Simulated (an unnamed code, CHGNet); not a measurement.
For PtGe₂ (Pnnm, No. 58; start mp-1543), the machine-learned potential CHGNet 0.3.0 (trained on PBE and PBE+U data) gives:

volume per atom: 18.32 Å³/atom
formation enthalpy: -0.443 eV/atom

**Question.** What does PBE-D3(BJ) (unnamed code, PAW) give for the same quantities?

**Answer.** 
- equilibrium volume per atom: 17.57 Å³/atom (shrinks by 4.1 %)
- formation enthalpy: -0.354 eV/atom (moves by +0.089 eV/atom)

Changes are worked out from the printed values.

Unless a cell is named, each level is at its own relaxed cell (CHGNet 0.3.0 18.32, PBE-D3(BJ) 17.57 Å³/atom).

Levels without +SOC leave out spin–orbit coupling, which shifts energies and cells of such heavy elements.

Caveats: CHGNet 0.3.0 was trained on energies with corrections fitted to measured formation enthalpies, but none of these corrections applies to compounds of only Pt and Ge; the relaxation could not lower the start's symmetry, so the cell can be a saddle point above a distorted one (CHGNet 0.3.0, PBE-D3(BJ)). The unnamed code's density-functional and Hartree–Fock values are scalar-relativistic unless marked +SOC, with PAW data made under PBE.

A start named mp-… is a Materials Project structure, which can be a computed phase never made.
